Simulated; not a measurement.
The parent structure is YN in the rock salt structure (space group Fm-3m, No. 225; a = 4.820 Å). Axes: x, y, z lie along the cube axes.

The values are results of LDA, spin-orbit coupling left out, not measurements.

Strains are applied to the cell and any free atomic positions relax.

One change was made to it. Results:

The energy grows by 1.7 meV/atom; the pressure (mean of the normal stresses, compression positive) goes from zero to 1.9 GPa.

Task: Which of these changes matches the shifts?
A. uniaxial strain ε_zz = +0.50 %
B. uniaxial strain ε_zz = −1.00 %
C. uniaxial strain ε_zz = −2.50 %
D. uniaxial strain ε_zz = +1.50 %

Result: B, uniaxial strain ε_zz = −1.00 %. For comparison, the energy relative to the base in the other runs: uniaxial strain ε_zz = +0.50 % gives +0.4 meV/atom; uniaxial strain ε_zz = +1.50 % gives +3.5 meV/atom; uniaxial strain ε_zz = −2.50 % gives +11 meV/atom.

The mesh was chosen for an insulator and is coarse for the gapless case. Stability against distortions was not tested. All final runs are without spin polarisation. Gaps under 0.05 eV, about the width of the smearing, are given as zero.
